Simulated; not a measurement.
Subject: the surface energy of the Hf(0001) slab, the mean of its two faces. Reaction: 16 Hf (hcp) → cell A.

Cell A: a slab of Hf (hcp, P6₃/mmc) cut along (0001), 16 atoms, hexagonal cell of 3.20 Å (8.9 Å²), symmetry P-3m1 within 0.02 Å, 37.9 Å thick under 16 Å of vacuum, in-plane vectors held at the crystal's; planes from bottom to top: Hf × 16; all atoms within 0.5 Å of the crystal's sites, in a cell too small to show a reconstruction; spin state with PBE: run without spin, k-point mesh 17×17×1.
```
CELL_PARAMETERS angstrom
      3.20396     0.00000     0.00000
      1.60198     2.77471     0.00000
      0.00000     0.00000    54.08064
ATOMIC_POSITIONS crystal
  Hf 0.66667 0.66667 0.14990
  Hf 0.00000 0.00000 0.19390
  Hf 0.66667 0.66667 0.24213
  Hf 0.00000 0.00000 0.28865
  Hf 0.66667 0.66667 0.33572
  Hf 0.00000 0.00000 0.38263
  Hf 0.66667 0.66667 0.42958
  Hf 0.00000 0.00000 0.47653
  Hf 0.66667 0.66667 0.52347
  Hf 0.00000 0.00000 0.57042
  Hf 0.66667 0.66667 0.61737
  Hf 0.00000 0.00000 0.66428
  Hf 0.66667 0.66667 0.71135
  Hf 0.00000 0.00000 0.75787
  Hf 0.66667 0.66667 0.80610
  Hf 0.00000 0.00000 0.85010
```

Reference: Hf (hcp, P6₃/mmc), 2 atoms in the cell, the relaxed perfect crystal repeated, atoms not moved again, k-point mesh 17×17×9 on the run's own vectors.

All numbers come from an electronic-structure code, plane waves with PAW, its PAW set soft_1, cutoff 420 eV. The structures are at rest with PBE, within the held lattices. Neutral cells; Fermi-Dirac smearing of at most 0.10 eV in the solids, energies taken to zero width. A dispersion term (D3(BJ), or D4 for r2SCAN) was computed beside these levels and is taken off wherever the name lacks it. Nuclei at rest; no vibrational terms. The structures are the rest points that the relaxations reached, not proven lowest. The runs are scalar-relativistic, without spin-orbit coupling. Values are for these cell sizes.

Problem. Give the value at the level PBE.

Solution. 1.73 J/m², for 16 Hf (hcp) → cell A.
